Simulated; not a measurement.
A 65-atom cell of Be on the B site + 1 H in zinc-blende BN, charge 0, off equilibrium (a step of a relaxation). Computed with PBE, PAW (plane waves to 420 eV). 2×2×2 shifted k-points, no spin polarisation. The relaxation began from host sites, with small random moves. Other starts of this defect can end lower.

```
65
Lattice="7.250 0.000 0.000 0.000 0.000 -7.250 0.000 7.250 0.000" Properties=species:S:1:pos:R:3 pbc="T T T"
Be    -0.009    -0.023     0.010
B     -0.008     1.825    -1.808
B      1.831     1.804    -0.004
B      1.842     0.012    -1.869
N      0.919     2.729    -0.927
N      0.889     0.898    -2.756
N      2.726     0.931    -0.886
N      2.715     2.726    -2.712
B     -0.028     3.600     0.035
B     -0.048     5.408    -1.843
B      1.847     5.426     0.065
B      1.800     3.613    -1.812
N      0.952     6.309    -0.943
N      0.906     4.527    -2.722
N      2.728     4.541    -0.908
N      2.701     6.370    -2.718
B     -0.011     0.026    -3.619
B      0.004     1.794    -5.466
B      1.815     1.824    -3.635
B      1.817    -0.007    -5.458
N      0.915     2.741    -4.518
N      0.955     0.944    -6.325
N      2.736     0.914    -4.524
N      2.722     2.753    -6.342
B     -0.004     3.620    -3.617
B      0.015     5.437    -5.435
B      1.811     5.430    -3.631
B      1.823     3.610    -5.424
N      0.896     6.345    -4.550
N      0.889     4.541    -6.316
N      2.726     4.537    -4.531
N      2.709     6.366    -6.327
B      3.626     0.034     0.006
B      3.653     1.834    -1.820
B      5.439     1.822     0.001
B      5.456     0.020    -1.795
N      4.522     2.730    -0.921
N      4.516     0.939    -2.730
N      6.316     0.927    -0.941
N      6.334     2.752    -2.736
B      3.620     3.642     0.014
B      3.628     5.437    -1.792
B      5.417     5.416     0.037
B      5.431     3.629    -1.811
N      4.512     6.357    -0.906
N      4.519     4.545    -2.715
N      6.310     4.517    -0.909
N      6.336     6.382    -2.729
B      3.613     0.024    -3.643
B      3.647     1.818    -5.439
B      5.429     1.833    -3.626
B      5.439     0.029    -5.448
N      4.529     2.736    -4.538
N      4.521     0.917    -6.333
N      6.331     0.905    -4.544
N      6.353     2.718    -6.361
B      3.627     3.629    -3.623
B      3.634     5.453    -5.415
B      5.425     5.433    -3.635
B      5.438     3.619    -5.436
N      4.506     6.339    -4.527
N      4.518     4.547    -6.359
N      6.347     4.537    -4.512
N      6.319     6.317    -6.336
H      1.514    -1.518    -1.516
```

Question: Which atoms (counted from 1) feel the largest forces, and how much energy is released by the end of this relaxation?

Answer: 
```csv
atom,Fx,Fy,Fz,size (eV/Å)
B4,-0.22,2.79,0.68,2.88
H65,1.07,-1.35,-1.00,1.99
N64,-0.91,-1.07,1.34,1.94
B9,0.98,0.85,-1.31,1.84
```
Relaxation lowers the energy by 0.91 eV.
